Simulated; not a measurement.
The reference is BeSe in the zinc blende structure (space group F-43m, No. 216; a = 5.129 Å). Axes: x, y, z lie along the cube axes.

Calculations: PBEsol/PAW, spin-orbit coupling left out.

Strains are applied to the cell and any free atomic positions relax; under biaxial strain the out-of-plane vector relaxes too.

One change was made to it. Results:

The smallest direct gap increases by 0.053 eV to 4.34 eV; the volume per atom falls by 0.20 Å³ (16.86 Å³ → 16.66 Å³).

Problem. Name the change that was made.
A. biaxial strain −3.00 %, plane normal [001], relaxed out of plane
B. biaxial strain −1.00 %, plane normal [001], relaxed out of plane
C. biaxial strain −1.50 %, plane normal [001], relaxed out of plane
D. biaxial strain +2.50 %, plane normal [001], relaxed out of plane

Solution. B, biaxial strain −1.00 %, plane normal [001], relaxed out of plane. For comparison, the volume per atom in the other runs: biaxial strain −3.00 %, plane normal [001], relaxed out of plane gives 16.25 Å³; biaxial strain −1.50 %, plane normal [001], relaxed out of plane gives 16.56 Å³; biaxial strain +2.50 %, plane normal [001], relaxed out of plane gives 17.35 Å³.

No phonon test of stability was made.
